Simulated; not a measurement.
A periodic model of amorphous Al30O49 on fcc Al (111): The frame is taken from a snapshot of dynamics held at 600 K (mean kinetic temperature of the stretch 752 K), run with the CHGNet potential and a short-range wall. O atoms were pushed apart under 1.9 Å during the dynamics, to hinder bonds among them. The film was packed at a set density and make-up, and crystal atoms are held in the hot stages. The stretch lasted under a few ps.

```xyz
127
Lattice="8.5743 0.0000 0.0000 0.0000 9.9007 0.0000 0.0000 0.0000 20.2669" Properties=species:S:1:pos:R:3 pbc="T T T"
Al     8.4633     0.5652    19.9408
Al     1.3941     3.6833    19.6223
Al     8.2661     5.7699     0.3189
Al     1.3775     7.9104     0.5513
Al     2.4423     0.8593    20.2318
Al     4.0448     3.3219     0.0736
Al     2.7845     5.7352     0.3978
Al     4.3339     8.4177     0.4837
Al     5.4607     0.5440    19.4069
Al     6.9910     3.2999     0.4436
Al     5.4543     6.1386    20.1818
Al     7.1572     8.0399     0.4810
Al     1.4290     0.8251     2.6336
Al     0.0000     3.3002     2.6336
Al     1.4290     5.7754     2.6336
Al     0.0000     8.2506     2.6336
Al     4.2871     0.8251     2.6336
Al     2.8581     3.3002     2.6336
Al     4.2871     5.7754     2.6336
Al     2.8581     8.2506     2.6336
Al     7.1452     0.8251     2.6336
Al     5.7162     3.3002     2.6336
Al     7.1452     5.7754     2.6336
Al     5.7162     8.2506     2.6336
Al     0.0000     0.0000     4.9673
Al     1.4290     2.4752     4.9673
Al     0.0000     4.9504     4.9673
Al     1.4290     7.4256     4.9673
Al     2.8581     0.0000     4.9673
Al     4.2871     2.4752     4.9673
Al     2.8581     4.9504     4.9673
Al     4.2871     7.4256     4.9673
Al     5.7162     0.0000     4.9673
Al     7.1452     2.4752     4.9673
Al     5.7162     4.9504     4.9673
Al     7.1452     7.4256     4.9673
Al     0.1872     2.2103     7.1389
Al     1.5206     4.6099     7.1960
Al     0.1890     6.9509     7.7025
Al     1.6934     9.1486     6.9911
Al     2.3610     2.0089     8.5082
Al     4.2436     4.4268     7.4941
Al     3.1649     6.8702     7.5519
Al     4.3745     9.5795     8.6614
Al     5.7773     1.6859     7.9240
Al     6.9571     4.0671     7.2755
Al     6.3267     6.8673     8.8097
Al     7.4114     9.2804     7.5463
Al     2.7910     6.1253    14.6221
Al     1.4571     8.6975    17.8574
Al     4.8657     0.5898    13.7264
Al     7.0710     2.4371    15.7969
Al     8.5591     3.5791    13.2995
Al     2.9245     2.3135    14.5275
Al     3.8085     1.1041    17.2074
Al     0.7924     4.0533    16.1047
Al     8.2256     6.5440    16.1601
Al     2.5190     7.3311    11.3270
Al     6.8402     9.3509    17.2621
Al     5.7294     4.6239    13.6851
Al     5.9937     7.5896    14.9745
Al     4.2026     7.3239    17.2002
Al     0.6910     0.1730    12.7233
Al     5.8327     7.9169    12.3074
Al     1.6875     4.6386     9.8354
Al     4.6671     5.8007    10.7953
Al     6.1412     0.7907    10.8534
Al     2.7700     9.1925    14.0692
Al     0.6210     0.7559    16.1144
Al     0.3031     6.9526    13.3526
Al     3.1300     1.2171    11.2365
Al     8.3479     8.2501    10.8559
Al     4.5662     2.8768    12.3296
Al     4.1064     4.2188    16.2277
Al     6.6680     4.4449    18.0004
Al     7.9596     5.7246    11.2829
Al     2.7091     5.5426    18.0921
Al     8.5107     2.1659    10.7015
O      6.0163     7.7357    16.9429
O      5.7867     8.5592     8.1082
O      2.4149     7.4596    13.3116
O      7.2999     0.6490    15.6450
O      3.6501     2.4825    16.1466
O      7.8324     7.7784     9.1299
O      1.4309     5.9246     8.4271
O      4.5639     6.1717     8.8703
O      4.0908     1.3102     8.0480
O      4.4038     5.5047    17.3917
O      3.7386     1.6236    19.0729
O      0.4155     2.0331    12.3678
O      8.2565     3.9654    19.6689
O      4.1297     4.7922    14.5378
O      3.0053     3.8895     8.6804
O      1.5034     9.3263    19.5076
O      5.0885     4.5317    11.8264
O      5.8573     1.4191    12.5453
O      6.3610     6.1881    10.4546
O      2.7360     5.5877    11.0274
O      5.4249     0.6490    17.7260
O      4.4452     0.3918    10.4656
O      1.0269     5.8559    14.8149
O      8.2273     5.2010    17.2301
O      2.3461     4.5321    16.6498
O      0.1482     2.4799    16.5562
O      3.9490     7.4195    15.3652
O      2.3299     9.6637    12.1788
O      7.7429     7.3838    14.7066
O      5.7413     3.8306    19.5247
O      6.0070     3.7836    16.5327
O      8.5693     8.0179    17.1162
O      8.5520     4.1910    10.5301
O      6.9810     1.5622    20.0434
O      1.1473     9.6443    14.6675
O      2.5932     7.3724    17.9428
O      1.1113     1.9382    19.4812
O      5.6894     6.3778    13.5334
O      5.6129     3.4725     8.3780
O      3.0986     8.5060     8.1492
O      7.2746     5.6352     8.0371
O      1.8095     2.1521    10.2964
O      5.7532     9.0166    13.8376
O      2.1297     0.3270    17.1616
O      6.6571     8.9847    11.0656
O      7.0387     3.5104    14.3271
O      8.1513     0.2433    18.1914
O      1.4543     3.2990    14.5011
O      4.2962     7.3871    11.4317
```

The numbers are results of PBE, scalar-relativistic without spin-orbit coupling (plane waves to 420 eV, PAW), not measurements. Sampling: a 2×2×1 Γ-centred mesh; Fermi-Dirac width 0.1 eV; no spin polarisation.

What static pressure (without the ions' kinetic part) does the frame have on this sampling and cutoff?

2.99 GPa

Predict the force on each atom.


```tsv
atom	Fx	Fy	Fz
Al1	-0.53	0.43	-1.36
Al2	0.95	-0.86	0.63
Al3	0.84	-0.43	-0.52
Al4	-0.09	0.45	-0.83
Al5	0.92	0.75	-0.07
Al6	0.64	-0.03	-0.12
Al7	0.19	-0.12	0.17
Al8	0.04	0.47	-0.78
Al9	0.16	0.85	3.97
Al10	-0.32	-1.84	0.17
Al11	0.01	-0.67	0.21
Al12	-0.18	1.29	-0.67
Al13	-0.09	0.01	-0.26
Al14	0.23	-0.14	0.50
Al15	-0.28	-0.24	0.33
Al16	-0.20	0.34	1.09
Al17	0.19	0.03	-0.57
Al18	-0.09	0.03	-0.29
Al19	0.28	-0.05	0.11
Al20	0.07	-0.04	0.79
Al21	-0.02	-0.03	-0.07
Al22	-0.63	-0.20	0.65
Al23	-0.45	0.07	0.08
Al24	0.15	0.09	0.96
Al25	-0.29	0.00	-0.18
Al26	0.74	0.05	-0.62
Al27	-0.05	0.17	-0.08
Al28	-0.02	-0.44	0.22
Al29	0.65	0.63	-1.13
Al30	-0.09	0.01	0.12
Al31	0.27	0.05	0.15
Al32	0.18	-0.03	0.16
Al33	0.07	-0.07	0.13
Al34	-0.29	-0.03	-0.08
Al35	-0.13	0.15	0.14
Al36	-0.02	-0.02	0.43
Al37	-0.30	-0.81	0.76
Al38	0.05	-1.75	-1.90
Al39	-1.70	0.22	-0.70
Al40	-0.73	0.33	1.32
Al41	0.33	0.73	-0.81
Al42	1.26	0.17	0.22
Al43	1.04	-0.99	-0.24
Al44	0.96	-1.25	0.81
Al45	2.22	1.78	-0.61
Al46	0.52	0.64	0.05
Al47	-2.34	0.52	-0.03
Al48	-0.63	0.61	-0.13
Al49	1.59	1.14	-0.84
Al50	-1.70	0.70	0.24
Al51	0.17	1.04	1.43
Al52	-1.40	-0.48	0.10
Al53	1.10	0.12	-0.45
Al54	0.96	-0.35	-1.92
Al55	-1.48	0.09	1.41
Al56	0.28	0.25	-0.68
Al57	1.58	2.48	0.43
Al58	-1.16	1.08	1.02
Al59	1.80	0.80	-0.40
Al60	-0.28	1.25	-1.04
Al61	-1.98	0.29	-1.08
Al62	2.26	0.72	-0.77
Al63	-1.40	-0.15	0.08
Al64	-0.39	-0.42	-0.44
Al65	0.80	0.28	1.16
Al66	-1.60	0.07	-2.37
Al67	1.45	0.01	0.02
Al68	0.29	-0.75	-0.55
Al69	-1.13	-0.65	0.96
Al70	-0.23	0.26	0.08
Al71	-1.71	0.39	1.19
Al72	0.73	0.94	0.26
Al73	-0.57	-0.90	-0.43
Al74	1.57	-1.31	0.29
Al75	0.41	1.20	2.09
Al76	-0.98	-1.31	0.48
Al77	-1.13	-0.75	2.09
Al78	-0.07	0.84	-2.06
O79	-0.55	0.69	-1.76
O80	-0.70	-0.28	0.45
O81	-1.40	-1.43	0.44
O82	0.10	-0.29	0.92
O83	0.11	-0.24	0.55
O84	2.54	0.93	-0.44
O85	1.01	-0.35	1.60
O86	-1.16	-0.42	-1.13
O87	-2.48	-0.37	0.30
O88	0.12	1.33	0.69
O89	0.51	0.18	0.67
O90	-0.48	-0.37	2.49
O91	-1.15	2.34	-0.75
O92	-1.77	0.09	1.03
O93	-2.18	-1.02	0.67
O94	0.42	-0.93	1.81
O95	0.84	-3.37	2.81
O96	0.08	0.98	-1.10
O97	1.95	-0.07	2.06
O98	-0.66	-1.65	-1.28
O99	1.51	-1.45	-3.49
O100	-0.40	-1.72	-2.21
O101	0.02	0.13	1.20
O102	-0.03	-1.79	-1.04
O103	0.34	1.20	0.33
O104	-0.39	0.67	-0.13
O105	-0.59	-0.24	0.99
O106	1.21	1.39	-0.02
O107	-0.89	-0.04	0.37
O108	-1.33	0.24	-1.15
O109	-0.36	-1.61	0.18
O110	0.71	-0.45	-0.65
O111	1.86	-0.38	-0.95
O112	-1.80	0.05	0.43
O113	-0.27	1.06	-0.86
O114	0.57	-0.68	-1.24
O115	0.90	-1.02	1.38
O116	1.32	2.17	0.19
O117	0.17	-0.08	-1.13
O118	-1.01	0.91	0.69
O119	1.21	0.51	-1.25
O120	0.59	-0.85	-1.14
O121	0.48	-2.50	-0.73
O122	0.48	-0.13	-1.47
O123	-0.47	-0.73	0.88
O124	1.05	-0.15	-0.49
O125	-0.63	-0.44	-1.56
O126	-1.55	0.50	-0.33
O127	0.89	2.03	0.71
```
(forces in eV/Å)
